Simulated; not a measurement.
# PBE against r2SCAN: ZnS, H interstitial

The reference is a 16-atom supercell of ZnS in the zinc blende structure (space group F-43m, No. 216; a = 5.443 Å) at its relaxed geometry.

(Cell as relaxed with PBE.)

Levels (PAW): PBE (420 eV, no spin-orbit coupling); r2SCAN (500 eV, spin-orbit coupling left out).

Each level relaxes its own structure.

Modification: a neutral H interstitial (started 2.36 Å from the nearest host atom), atoms relaxed at fixed cell, starting from a slightly rattled geometry.

| quantity | PBE | r2SCAN |
|---|---|---|
| pressure | 0.6 GPa | ___ |
| largest displacement of a host atom from its site in the perfect cell | 0.01 Å | ___ |

Question: Predict the r2SCAN column.

Answer: 
- pressure, r2SCAN: 0.8 GPa
- largest displacement of a host atom from its site in the perfect cell, r2SCAN: 0.02 Å

PBE's pressure lies 0.2 GPa below r2SCAN's. Neither level is exact; r2SCAN is the comparison here, not a measurement.

In so small a cell the defect repeats every few ångströms: this is an ordered compound, not a dilute defect. The mesh was chosen for an insulator and is coarse for the gapless case.
